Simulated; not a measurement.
A structure of hcp Os, six planes-slab (6 atoms) off equilibrium:

```yaml
crystal:
  lattice:
    - [2.74000, 0.00000, 0.00000]
    - [-1.37000, 2.37291, 0.00000]
    - [0.00000, 0.00000, 28.96000]
  atoms:
    - { symbol: Os, position: [0.33333, 0.66667, 0.31077] }
    - { symbol: Os, position: [0.66667, 0.33333, 0.38646] }
    - { symbol: Os, position: [0.33333, 0.66667, 0.46215] }
    - { symbol: Os, position: [0.66667, 0.33333, 0.53785] }
    - { symbol: Os, position: [0.33333, 0.66667, 0.61354] }
    - { symbol: Os, position: [0.66667, 0.33333, 0.68923] }
```

Calculation: PBE+D3(BJ) (plane waves to 420 eV, PAW). Scalar-relativistic, without spin–orbit coupling. Its k-point mesh 21×21×1, Fermi–Dirac width 0.05 eV.

### Question
What forces act on the atoms (eV/Å, in the order given)?

### Answer
```tsv
atom	Fx	Fy	Fz
Os1	0.000	0.000	1.365
Os2	0.000	0.000	-0.745
Os3	0.000	0.000	-0.477
Os4	0.000	0.000	0.477
Os5	0.000	0.000	0.745
Os6	0.000	0.000	-1.365
```
